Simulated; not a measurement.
The work function (top / bottom face where they differ) in a series of structures.

Cell A: a sheet of composition Pt2 laid out as a (111) plane of Pt (fcc, Fm-3m), 2 atoms, hexagonal cell of 2.81 Å (6.8 Å²), symmetry P-3m1 within 0.02 Å, 2.3 Å thick under 16 Å of vacuum, in-plane vectors held at the crystal's; planes from bottom to top: Pt × 2; all atoms within 0.5 Å of the crystal's sites, in a cell too small to show a reconstruction; a model cell; spin state with PBE: run without spin, k-point mesh 19×19×1.
```xyz
2
Lattice="2.8085 0.0000 0.0000 1.4043 2.4322 0.0000 0.0000 0.0000 18.2931" Properties=species:S:1:pos:R:3 pbc="T T T"
Pt     2.8085     1.6215     7.9909
Pt     0.0000     0.0000    10.3023
```

Cell B: a slab of Pt (fcc, Fm-3m) cut along (111), 4 atoms, hexagonal cell of 2.81 Å (6.8 Å²), symmetry P-3m1 within 0.02 Å, 6.9 Å thick under 16 Å of vacuum, in-plane vectors held at the crystal's; planes from bottom to top: Pt × 4; all atoms within 0.5 Å of the crystal's sites, in a cell too small to show a reconstruction; spin state with PBE: run without spin, k-point mesh 19×19×1.
```yaml
crystal:
  lattice:
    - [2.80850, 0.00000, 0.00000]
    - [1.40425, 2.43224, 0.00000]
    - [0.00000, 0.00000, 22.87940]
  atoms:
    - { symbol: Pt, position: [0.00000, 0.00000, 0.34993] }
    - { symbol: Pt, position: [0.33333, 0.33333, 0.45044] }
    - { symbol: Pt, position: [0.66667, 0.66667, 0.54956] }
    - { symbol: Pt, position: [0.00000, 0.00000, 0.65007] }
```

Cell C: a slab of Pt (fcc, Fm-3m) cut along (111), 8 atoms, hexagonal cell of 2.81 Å (6.8 Å²), symmetry P-3m1 within 0.02 Å, 16.0 Å thick under 16 Å of vacuum, in-plane vectors held at the crystal's; planes from bottom to top: Pt × 8; all atoms within 0.5 Å of the crystal's sites, in a cell too small to show a reconstruction; spin state with PBE: run without spin, k-point mesh 19×19×1.
```xyz
8
Lattice="2.8085 0.0000 0.0000 1.4043 2.4322 0.0000 0.0000 0.0000 32.0519" Properties=species:S:1:pos:R:3 pbc="T T T"
Pt     2.8085     1.6215     8.0035
Pt     0.0000     0.0000    10.3128
Pt     1.4043     0.8107    12.5926
Pt     2.8085     1.6215    14.8794
Pt     0.0000     0.0000    17.1725
Pt     1.4043     0.8107    19.4593
Pt     2.8085     1.6215    21.7391
Pt     0.0000     0.0000    24.0485
```

Cell D: a slab of Pt (fcc, Fm-3m) cut along (111), 16 atoms, hexagonal cell of 2.81 Å (6.8 Å²), symmetry P-3m1 within 0.02 Å, 34.4 Å thick under 16 Å of vacuum, in-plane vectors held at the crystal's; planes from bottom to top: Pt × 16; all atoms within 0.5 Å of the crystal's sites, in a cell too small to show a reconstruction; spin state with PBE: run without spin, k-point mesh 19×19×1.
```
Pt
1.0
    2.80850     0.00000     0.00000
    1.40425     2.43224     0.00000
    0.00000     0.00000    50.39702
Pt
16
Cartesian
  0.00000   0.00000   8.00340
  1.40425   0.81075  10.31210
  2.80850   1.62149  12.59215
  0.00000   0.00000  14.87823
  1.40425   0.81075  17.17151
  2.80850   1.62149  19.46535
  0.00000   0.00000  21.75838
  1.40425   0.81075  24.05187
  2.80850   1.62149  26.34515
  0.00000   0.00000  28.63863
  1.40425   0.81075  30.93166
  2.80850   1.62149  33.22551
  0.00000   0.00000  35.51879
  1.40425   0.81075  37.80486
  2.80850   1.62149  40.08492
  0.00000   0.00000  42.39361
```

All numbers come from an electronic-structure code, plane waves with PAW, its PAW set soft_1, cutoff 420 eV, 500 eV for r2SCAN. The structures are at rest with PBE, within the held lattices; other levels are single points on them. Neutral cells; Fermi-Dirac smearing of at most 0.10 eV in the solids, energies taken to zero width. The lattices are those relaxed with PBE or held as stated, so at other levels the solids can be strained, which adds to the spread. Cells are local rest points, mostly with their start's symmetry. Spin-orbit coupling is left out. Values are for these cell sizes. A dispersion term ran beside these levels; it doesn't touch the electrons. Vacuum level less Fermi level; the slabs are metallic.

Question: Predict the work function (top / bottom face where they differ) (eV) of each cell with r2SCAN.

Answer: 
```tsv
system	r2SCAN
A	5.71
B	5.74
C	5.75
D	5.75
```

With r2SCAN the top face's value differs by no more than 0.04 eV between the cells.

Question: And at the other levels?

Answer: 
```
cell   PBE
----  ----
A     5.65
B     5.68
C     5.69
D     5.68
```

With PBE the top face's value differs by no more than 0.04 eV between the cells.
